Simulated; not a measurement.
## Equilibrium volume per atom of PbTe (model structure, within 0.1 Å of P6₃/mmc, No. 194, 8 atoms in the cell; hypothetical NiAs-type, not PbTe's rock-salt ground state) at several levels of theory

No measured value is used here.

```csv
level (code),value (Å³/atom)
PBE,36.00
PBEsol,?
PBE-D3(BJ),34.33
```

**Question.** Some entries are withheld; supply them.

**Answer.** 
- PBEsol, value (Å³/atom): 33.93

Density-functional levels without +SOC have no spin–orbit coupling. The program's density-functional and Hartree–Fock values are scalar-relativistic unless marked +SOC, with PAW data made under PBE.

A model structure was made by putting elements into a prototype or built by hand; it is no filed structure, need not be a known phase, and can be a saddle point held by its symmetry.
